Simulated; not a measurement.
Calculation: PBE (plane waves to 420 eV, PAW).

Host crystal: rock-salt TiN, a metal or without a clear band gap (PBE).

Electrostatic potential energy of an electron, averaged over planes parallel to the surface, in eV from the Fermi level, for Si on the 1x1 (100) surface of rock-salt TiN (cut with top plane N + Ti), one in a 2x2 cell, started at the site 'top N':

```
z (Å)  V (eV)
-----  ------
5.10     2.88
5.38     2.88
5.67     2.88
5.95     2.88
6.23     2.87
6.52     2.87
6.80     2.85
7.08     2.83
7.37     2.78
7.65     2.66
7.93     2.43
8.22     1.91
8.50     0.76
8.78    -2.02
9.07    -8.99
9.35   -16.23
9.63   -18.33
9.92   -14.57
10.20   -8.55
10.48   -4.24
10.77   -3.16
11.05   -7.19
11.33  -14.49
11.62  -19.03
11.90  -17.33
12.18  -10.99
12.47   -5.11
12.75   -2.85
13.03   -4.97
13.32  -10.57
13.60  -16.94
13.88  -18.98
14.17  -14.79
14.45   -7.38
14.73   -2.85
15.02   -3.25
15.30   -8.00
15.58  -14.82
15.87  -18.62
16.15  -16.43
16.43   -9.69
16.72   -3.39
17.00   -0.88
17.28   -0.56
17.57   -0.41
17.85    0.30
18.13    1.60
18.42    2.92
18.70    3.62
18.98    3.96
19.27    4.12
19.55    4.19
19.83    4.22
20.12    4.24
20.40    4.25
20.68    4.25
20.97    4.25
21.25    4.25
21.53    4.25
21.82    4.25
22.10    4.25
```

Model: 33-atom slab, 6.5 Å thick at the start under the adsorbate (thin: gaps and levels are the slab's own), 5x5x1 mesh, Fermi-Dirac 0.1 eV, dipole correction, 16 atoms held, the rest relaxed; symmetry of the start imposed; spin-polarised, no spin-orbit, no U, no dispersion correction. The starting moment vanished. At the end it is bonded to N + 4 Ti. In PBE it is, or lies within 0.03 eV of, the lowest of the starts that converged.

**Question.** The surface cell has an area of 36.07 Å². What dipole along the normal does the step between the two vacuum levels imply?

**Answer.** the top vacuum level lies 1.37 eV above the bottom one; p = −ε₀ A ΔV (ε₀ = 0.005526 e/(V·Å)) gives -0.27 e·Å a cell.
